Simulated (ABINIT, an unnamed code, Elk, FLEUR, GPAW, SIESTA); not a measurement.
Code comparison for BaAlGeH (P3m1, 4 atoms in the cell)

Self-consistent single point.

```
BaAlGeH
1.0
    4.40073     0.00000     0.00000
   -2.20036     3.81114     0.00000
    0.00000     0.00000     5.27210
Ba Al Ge H
1 1 1 1
Direct
  0.33333   0.66667   0.09902
  0.00000   0.00000   0.64135
  0.66667   0.33333   0.55274
  0.00000   0.00000   0.97289
```

Shared settings, as the unnamed code writes them: kpoints.mp_grid.grid = 4 4 3; scf.occupations.method = fermi_dirac; scf.occupations.width = 0.01 eV. Potentials and cutoffs stand in the table.

| code | model | pressure (GPa) | largest force (eV/Å) | gap on the mesh (eV) | cutoff |
|---|---|---|---|---|---|
| FLEUR | LDA (Perdew-Zunger), all-electron FLAPW (FLEUR), scalar-relativistic valence | – | 0.060 | 0.919 | Kmax 4.8 1/bohr |
| SIESTA | LDA PW92, numerical atomic orbitals DZP, PseudoDojo LDA standard norm-conserving potentials (rewritten from UPF to PSML) | -1.98 | 0.168 | 1.155 | grid 400 Ry |
| ABINIT | LDA (PW92), norm-conserving pseudopotentials (PseudoDojo nc-sr-04 LDA standard) | -4.47 | 0.060 | 0.904 | 1061 eV |
| Elk | LDA (PW92), all-electron FP-LAPW, Elk's shipped species files, default APW+lo basis | – | – | 0.915 | default |
| unnamed code | LDA (PW92), PAW files made with PBE | -4.41 | 0.059 | 0.905 | default |
| GPAW | LDA (Perdew-Wang 92), GPAW PAW datasets LDA (gpaw-data 1.0.1) | -3.99 | 0.059 | 0.905 | 800 eV |

Size of the force on each atom (eV/Å): Sizes of forces hide their directions.

```tsv
code	Ba1	Al2	Ge3	H4
FLEUR	0.060	0.045	0.007	0.029
SIESTA	0.052	0.168	0.151	0.038
ABINIT	0.060	0.017	0.002	0.045
unnamed code	0.059	0.023	0.003	0.039
GPAW	0.059	0.032	0.015	0.043
```

A dash marks a value that a program does not give, or that is left out as unsure.

Gaps are read on the mesh. The 5 5 3 mesh gives a larger gap in every program, so these values are not shown to be converged in the mesh.

The spread over the programs that give each value: pressure within 2.49 GPa; largest force within 0.109 eV/Å; gap on the mesh within 0.251 eV.

SIESTA uses small atom-centred bases, whose incompleteness enters pressures, forces and empty levels differently from a plane-wave cutoff. FLEUR and Elk treat all electrons, but the usual bases taken here (sphere radii, linearisation, local orbitals, empty states) were not tested for convergence, so the values are no reference for the others. The unnamed code's pressure is given at a fixed set of plane waves, as the other plane-wave codes print theirs; with its correction for the finite basis it is -4.38 GPa. In the pressure, SIESTA (by 2.43) lies more than 1 GPa from the median of the plane-wave programs. In the gap, SIESTA (by 0.251) lies more than 0.12 eV from the median of the plane-wave programs. In the force vectors, SIESTA (by 0.148) lies more than 0.08 eV/Å from the median of the plane-wave programs.

On the base mesh (5 5 3) the same programs gave: the unnamed code pressure -4.37 GPa, gap on the mesh 1.073 eV; ABINIT pressure -4.43 GPa, gap on the mesh 1.072 eV; GPAW pressure -3.95 GPa, gap on the mesh 1.073 eV; Elk gap on the mesh 1.083 eV; FLEUR gap on the mesh 1.087 eV; SIESTA pressure -1.93 GPa, gap on the mesh 1.313 eV.

The values differ from the base mesh's, so the mesh still matters here: the table compares the programs at equal settings.

The starting cell comes from a database of computed structures (which also holds hypothetical and non-ambient phases and stackings), without a prior relaxation at this level. Its lattice was rescaled by a random factor within 2.5 % of one.

Left out of this page: CP2K (on another mesh).

Keys are those of the unnamed code.
